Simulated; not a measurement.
Step 1 of the relaxation of F interstitial in alpha quartz, charge 0: positions (Å) and forces (eV/Å). The numbers are results of PBE, PAW (plane waves to 420 eV), not measurements. 2×2×2 Γ-centred k-points, spin-polarised from a moment of 1 μB. The relaxation began from the geometry relaxed at the charge before, with small random moves. Other starts of this defect can end lower.

```
73
Lattice="10.0423 0.0000 0.0000 -5.0211 8.6968 0.0000 0.0000 0.0000 11.0190" Properties=species:S:1:pos:R:3:forces:R:3 pbc="T T T"
Si    -1.0762     2.2913     1.8484   -2.0380    0.5936    0.0190
Si     2.3874    -0.0090     3.6191    0.4021    0.2449   -0.1882
Si     1.3926     2.2676    -0.0013    0.9169   -0.8688   -0.9217
O     -0.9261     3.6138     2.7584    0.0617    0.3602    0.3419
O      0.2801     1.9867     1.1186    1.2896   -0.3922   -0.3807
O      1.4397     1.0796     4.3639   -0.0694   -0.0765   -0.1643
O      0.7699     3.5933     4.8164    0.1121   -0.0926    0.0963
O      3.3378     0.7199     2.5074    0.0144    0.2614   -0.1408
O      2.8688     2.5667     0.6598   -1.7702    0.3846   -1.5969
Si    -1.2452     2.0048     7.3087   -0.0119    0.0263   -0.0615
Si     2.3592    -0.1373     9.2179   -0.2018    0.5312   -0.2556
Si     1.2729     2.2222     5.4993    0.1496   -0.1339    0.2747
O     -1.1430     3.2477     8.3550   -0.2167   -0.1082    0.0237
O      0.1923     1.7171     6.6041   -0.1042    0.0224    0.0537
O      1.4775     0.8465    10.1640    0.3013    0.6290    0.3678
O      0.9798     3.3342     9.8682    0.5568   -0.3322    0.9130
O      3.2094     0.6529     8.0573   -0.1295   -0.0092    0.2292
O      2.6927     2.5108     6.2370   -0.2330    0.1420   -0.2306
Si    -3.6229     6.3743     1.7970    0.1689    0.0775    0.1663
Si    -0.1128     4.5110     3.8298   -0.4054    0.2086    0.2575
Si    -1.0547     6.5349     0.0320   -1.7936   -0.5819   -0.9478
O     -3.5752     7.5880     2.8848   -0.0986   -0.0146    0.0231
O     -2.1548     6.1119     1.1707    0.2274    0.0604   -0.0092
O     -1.2378     5.3247     4.6984    0.1754   -0.3908   -0.4923
O     -1.6999     7.9719     4.7457   -0.0203   -0.0187   -0.1432
O      0.8923     5.6575     3.2720    0.5314    0.5954   -1.1637
O      0.2806     7.0333     0.6793    2.1931   -0.0246    1.3338
Si    -3.8333     6.4580     7.3757    0.3153    0.2756   -0.0745
Si    -0.1033     4.2351     9.1174    0.1315    1.0946   -1.4708
Si    -1.2689     6.6631     5.5985    0.1560    0.4286    0.5448
O     -3.7808     7.5979     8.5359   -0.0502   -0.1835   -0.0559
O     -2.3259     6.3394     6.7841   -0.1859   -0.0856    0.0654
O     -0.9514     5.2609    10.0292    0.2080   -0.2397    0.1222
O     -1.6060     7.7489    10.1153    0.0978   -0.0167    0.2510
O      0.7549     5.0529     7.9523   -0.4437   -0.3940    0.6332
O      0.1813     7.0092     6.2658   -0.3511    0.0688   -0.4042
Si     3.8749     2.1160     1.7926    0.1418   -1.9102    1.0757
Si     7.4460     0.0891     3.5509    0.3655    0.5835    0.6679
Si     6.3847     2.2752     0.0118    0.3269   -0.0783    0.0501
O      3.9332     3.2337     2.9197    0.7027    1.7315    1.3548
O      5.3272     1.8364     1.1616    0.3412   -0.0777   -0.1736
O      6.3562     1.0494     4.3272    0.2431   -0.5844   -0.5977
O      5.8068     3.6012     4.8069   -0.1057    0.1768   -0.2391
O      8.5345     1.0570     2.7911   -0.3055   -0.6505    0.1764
O      7.8151     2.5944     0.7146    0.2304   -0.1397    0.2027
Si     3.7568     2.0152     7.3506    0.1008   -0.2854    0.0910
Si     7.4503    -0.0548     9.2364   -0.1103   -0.0498   -0.3572
Si     6.2560     2.1878     5.4675   -0.3773    0.0710    0.7686
O      3.9471     3.1641     8.4810    0.0272    0.1363    0.1028
O      5.1744     1.7155     6.6127    0.3062    0.0846   -0.2912
O      6.5261     1.0711     9.9482   -0.0231   -0.0548    0.0721
O      5.8893     3.6103    10.2590   -0.2319    0.3505   -0.2509
O      8.3595     0.6482     8.0785    0.0317   -0.0626    0.1067
O      7.6998     2.4016     6.1765    0.0784    0.0292   -0.0447
Si     1.4203     6.3214     1.7712   -1.6582   -0.4505   -0.1312
Si     4.9150     4.3511     3.6616   -0.2799   -0.7263   -0.2929
Si     3.9048     6.5756     0.0609    1.4446    0.1437   -2.5406
O      1.6597     7.8557     2.4839    0.2552    0.1930    0.4967
O      3.0096     6.1997     1.2885   -1.1059   -0.3474    1.3931
O      3.9678     5.4533     4.3670   -0.0777    0.0806   -0.0682
O      3.2832     8.0025     4.7175   -0.3425    0.2450   -0.5803
O      5.9016     5.0272     2.5531   -0.1112   -0.0953    0.0542
O      5.4349     6.7924     0.5769   -0.2544    0.0410   -0.0170
Si     1.2701     6.4553     7.3249    0.0562   -0.1761    0.4322
Si     4.8836     4.2999     9.1664   -0.1210    0.0705    0.3335
Si     3.7674     6.6510     5.4482    0.0376   -0.4359    0.5916
O      1.4583     7.5479     8.5217    0.0892    0.0507    0.0570
O      2.6811     6.1723     6.5751    0.3022    0.1320   -0.3201
O      3.9058     5.3793     9.9241    0.2308    0.1226    0.2916
O      3.4070     7.9355    10.3223    0.0053   -0.1333    0.3268
O      5.7684     5.0313     8.0039   -0.1678   -0.1844    0.2401
O      5.1900     6.9261     6.2048   -0.2240    0.0308   -0.2177
F      1.0639     4.7940     1.0637    0.2937    0.1272    0.2222
```

The cell's energy here lies 0.73 eV above the relaxed end, reached after 17 steps.
